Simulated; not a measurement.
Subject: the energy of configuration A over configuration B. The value is E(A) − E(B).

Cell A: a stack of composition ZrGe2As4 on the in-plane vectors of As (R-3m) (0001), but not a cut of that crystal, 7 atoms, hexagonal cell of 3.78 Å (12.4 Å²), symmetry P-3m1, 10.2 Å thick under 16 Å of vacuum, so it may be strained; planes from bottom to top: As | Ge | As | Zr | As | Ge | As; foreign atoms: Zr bound to 6 As at 2.69 Å; two times Ge bound to 4 As at 2.39–2.46 Å; a model cell; spin state with PBE: run without spin, k-point mesh 9×9×1.
```xyz
7
Lattice="3.7843 0.0000 0.0000 -1.8921 3.2773 0.0000 0.0000 0.0000 25.7611" Properties=species:S:1:pos:R:3 pbc="T T T"
Zr     0.0000     2.1848    12.8806
As     1.8921     1.0924    14.4510
Ge     1.8921     1.0924    16.8429
As     0.0000     0.0000    17.9656
As     0.0000     0.0000    11.3102
Ge     0.0000     0.0000     8.9182
As     1.8921     1.0924     7.7955
```

Cell B: a stack of composition ZrGe2As4 on the in-plane vectors of As (R-3m) (0001), but not a cut of that crystal, 7 atoms, hexagonal cell of 3.78 Å (12.4 Å²), symmetry P-6m2, 10.2 Å thick under 16 Å of vacuum, so it may be strained; planes from bottom to top: As | Ge | As | Zr | As | Ge | As; foreign atoms: Zr bound to 6 As at 2.69 Å; two times Ge bound to 4 As at 2.40–2.46 Å; a model cell; spin state with PBE: run without spin, k-point mesh 9×9×1.
```xyz
7
Lattice="3.7843 0.0000 0.0000 -1.8921 3.2773 0.0000 0.0000 0.0000 25.7611" Properties=species:S:1:pos:R:3 pbc="T T T"
Zr     0.0000     2.1848    12.8806
As     1.8921     1.0924    14.4450
Ge     1.8921     1.0924    16.8480
As     0.0000     0.0000    17.9771
As     1.8921     1.0924    11.3162
Ge     1.8921     1.0924     8.9131
As     0.0000     0.0000     7.7841
```

All numbers come from an electronic-structure code, plane waves with PAW, its PAW set soft_1, cutoff 420 eV, 500 eV for r2SCAN. The structures are at rest with PBE+D3(BJ), within the held lattices; other levels are single points on them. Neutral cells; Fermi-Dirac smearing of at most 0.05 eV in the solids, energies taken to zero width. The lattices are those relaxed with PBE+D3(BJ) or held as stated, so at other levels the solids can be strained, which adds to the spread. A dispersion term (D3(BJ), or D4 for r2SCAN) was computed beside these levels and is taken off wherever the name lacks it. No zero-point or thermal terms. The structures are the rest points that the relaxations reached, not proven lowest. Values are for these cell sizes. Cell A has symmetry P-3m1 and got no random move, so less symmetric positions, which may lie lower, weren't tried. Cell B has symmetry P-6m2 and got no random move, so less symmetric positions, which may lie lower, weren't tried.

**Question.** Give the value at the level r2SCAN.

**Answer.** -0.08 eV for A less B, so A lies lower.

**Question.** What do the other levels give, and how wide is the spread?

**Answer.** 
```json
[
 {"Level": "PBE", "value (eV)": "-0.12", "less r2SCAN": "-0.04"},
 {"Level": "PBE+D3(BJ)", "value (eV)": "-0.13", "less r2SCAN": "-0.05"},
 {"Level": "r2SCAN+D4", "value (eV)": "-0.08", "less r2SCAN": "0.00"}
]
```

The levels span 0.05 eV, and all of them put A lower.
